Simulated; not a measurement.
**A computed series for Y: element substitutions**

The reference is Y in the hcp (Mg type) structure (space group P6_3/mmc, No. 194).

```
CELL_PARAMETERS angstrom
      3.59949     0.00000     0.00000
     -1.79975     3.11725     0.00000
      0.00000     0.00000     5.58722
ATOMIC_POSITIONS crystal
  Y  0.33333 0.66667 0.75000
  Y  0.66667 0.33333 0.25000
```

Each row replaces one element on all its sites; cell and atoms are relaxed.

Calculations: DFT with PBEsol, PAW potentials and a 420 eV plane-wave cutoff, spin-orbit coupling left out, earlier PAW set.

| variant | lattice parameter a | c/a ratio |
|---|---|---|
| base | 3.599 Å | 1.552 |
| Y → Sr | (withheld) | 1.643 |
| Y → Cr | 2.457 Å | 1.788 |
| Y → Ba | 4.341 Å | (withheld) |

Q: Some entries are withheld; estimate them.

A: 
- Y → Sr, lattice parameter a: 4.190 Å
- Y → Ba, c/a ratio: 1.635

Stability against distortions was not tested. Ba is bcc at room temperature and ambient pressure; it takes the hcp structure only under pressure, while the cell here is relaxed at zero pressure. Starting moments died away, wholly or in part, for Y → Cr; another magnetic solution may exist. All final runs are without spin polarisation. Real Cr is antiferromagnetic at low temperature and ambient pressure, an order that this cell doesn't hold. This is not the structure that Sr has at room temperature and ambient pressure. This is not the structure that Cr has at room temperature and ambient pressure.
